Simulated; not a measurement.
# What electrons 7.0×10^21 cm⁻³ does to BaTiO₃

Start from BaTiO3 in the cubic perovskite structure (space group Pm-3m, No. 221; a = 4.0192 Å).

Perturbation: 0.454 electrons added to each cell, a density of 7.0×10^21 cm⁻³, with a uniform compensating background at fixed cell and a 300 K Fermi–Dirac width.

Level of theory: PBE, PAW, cutoff 420 eV, scalar-relativistic without spin-orbit coupling. Γ-centred 12×12×12 mesh, Fermi–Dirac width 0.0259 eV.

| quantity | base | changed | shift |
|---|---|---|---|
| gap between the host's bands | 1.78 eV | 2.35 eV | +0.57 eV |
| gap character | indirect, R → Γ | indirect, R → Γ | – |
| Fermi level relative to the doped band's edge (positive inside the band; to 0.05 eV) | – | +0.50 eV | – |

Final structure:

```
CELL_PARAMETERS angstrom
      4.01924     0.00000     0.00000
      0.00000     4.01924     0.00000
      0.00000     0.00000     4.01924
ATOMIC_POSITIONS crystal
  Ba 0.00000 0.00000 0.00000
  Ti 0.50000 0.50000 0.50000
  O  0.00000 0.50000 0.50000
  O  0.50000 0.50000 0.00000
  O  0.50000 0.00000 0.50000
```
Cell charge -0.454495.

Carriers are added with a uniform compensating background; total energy and stress of such cells depend on the potential's zero and are not compared. No symmetry-breaking start was tried, so stability is untested. No spin polarisation for BaTiO3.
